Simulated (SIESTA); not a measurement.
**How a calculation on Sb2S3 (Pnma, 20 atoms in the cell) responds to its settings**

```xyz
20
Lattice="11.9252 0.0000 0.0000 0.0000 3.8855 0.0000 0.0000 0.0000 11.4876" Properties=species:S:1:pos:R:3 pbc="T T T"
Sb    10.2241     2.9141     5.3484
Sb     1.7011     0.9714     6.1392
Sb     7.6637     0.9714    11.0922
Sb     4.2615     2.9141     0.3954
Sb    11.5310     0.9714     1.9883
Sb     0.3942     2.9141     9.4994
Sb     6.3568     2.9141     7.7321
Sb     5.5684     0.9714     3.7555
S     10.4456     2.9141     0.7061
S      1.4796     0.9714    10.7815
S      7.4422     0.9714     6.4500
S      4.4830     2.9141     5.0377
S      0.5788     2.9141     4.3565
S     11.3464     0.9714     7.1312
S      5.3838     0.9714    10.1003
S      6.5414     2.9141     1.3874
S      3.5805     0.9714     2.1660
S      8.3447     2.9141     9.3216
S      2.3821     2.9141     7.9098
S      9.5431     0.9714     3.5778
```

Base run A: GGA PBE, numerical atomic orbitals TZP, PseudoDojo PBE standard norm-conserving potentials (rewritten from UPF to PSML) (SIESTA), self-consistent single point.

Its settings: XC.functional = GGA; XC.authors = PBE; potentials = PseudoDojo PBE standard; PAO.BasisSize = TZP; PAO.EnergyShift = 0.01 Ry; MeshCutoff = 300 Ry; kgrid.MonkhorstPack = 1 3 1; OccupationFunction = FD; ElectronicTemperature = 0.01 eV; MaxSCFIterations = 150; SCF.Mixer.Method = Pulay; SCF.Mixer.Weight = 0.1; SCF.Mixer.History = 8; SCF.DM.Tolerance = 1.0E-04.

The starting cell comes from a database of computed structures (which also holds hypothetical and non-ambient phases and stackings), without a prior relaxation at this level. Its lattice was rescaled by a random factor within 2.5 % of one. Values carry the incompleteness of an atom-centred basis. A gap is left out here, as mesh or smearing make it unsure.

Runs:
- B: XC.functional: GGA → LDA; XC.authors: PBE → PW92; pseudopotentials: PseudoDojo PBE standard → PseudoDojo LDA standard [LDA PW92]
- C: XC.authors: PBE → PBEsol; pseudopotentials: PseudoDojo PBE standard → PseudoDojo PBEsol standard [GGA PBEsol]
- D: XC.authors: PBE → RPBE [GGA RPBE]
- E: XC.authors: PBE → revPBE [GGA revPBE]
- F: XC.authors: PBE → BLYP [GGA BLYP]
- G: XC.authors: PBE → WC [GGA WC]
- H: XC.functional: GGA → VDW; XC.authors: PBE → LMKLL [VDW LMKLL]
- I: XC.functional: GGA → VDW; XC.authors: PBE → BH [VDW BH]

| run | pressure (GPa) | largest force (eV/Å) |
|---|---|---|
| A | -0.30 | 0.461 |
| B | -4.39 | 0.272 |
| C | -2.91 | 0.335 |
| D | 1.24 | 0.449 |
| E | ___ | 0.447 |
| F | ___ | 0.725 |
| G | -2.56 | 0.377 |
| H | 5.08 | 1.048 |
| I | -1.93 | 0.464 |

Question: Complete the blanks.

Answer: 
- E, pressure (GPa): 0.82
- F, pressure (GPa): 3.67
